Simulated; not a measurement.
The parent structure is InSe (space group R3m, No. 160; a = 4.020 Å, c = 25.247 Å (hexagonal axes); layered, stacked along the Cartesian z axis).

Level of theory: plane-wave PAW DFT at the r2SCAN+rVV10 level (unnamed code 500 eV), spin-orbit coupling left out, earlier PAW set.

Before the change:

The density comes out as 5.47 g/cm³. The band gap is 0.80 eV.

It is then changed as follows: the layers are restacked (two layers a cell, second turned by 180° and shifted by a/√3 one way, start P6_3/mmc; a/√3 is a third of the long diagonal of a hexagonal layer's cell, and shifts in brackets are in units of the in-plane vectors) and relaxed.

Starting cell:

```
CELL_PARAMETERS angstrom
     -2.00979    -3.48105     0.00000
     -2.00979     3.48105     0.00000
      0.00000     0.00000   -16.83117
ATOMIC_POSITIONS crystal
  Se 0.33333 0.66667 0.00000
  In 0.00000 0.00000 0.92477
  In 0.00000 0.00000 0.75924
  Se 0.33333 0.66667 0.68397
  Se 0.00000 0.00000 0.50000
  In 0.33333 0.66667 0.42477
  In 0.33333 0.66667 0.25924
  Se 0.00000 0.00000 0.18397
```

Question: What does the calculation give for the density and band gap after the change?

Answer: The density decreases by 0.023 g/cm³ (5.47 g/cm³ → 5.44 g/cm³); the band gap rises by 0.058 eV, from 0.80 eV to 0.85 eV.

Stability against distortions was not tested.
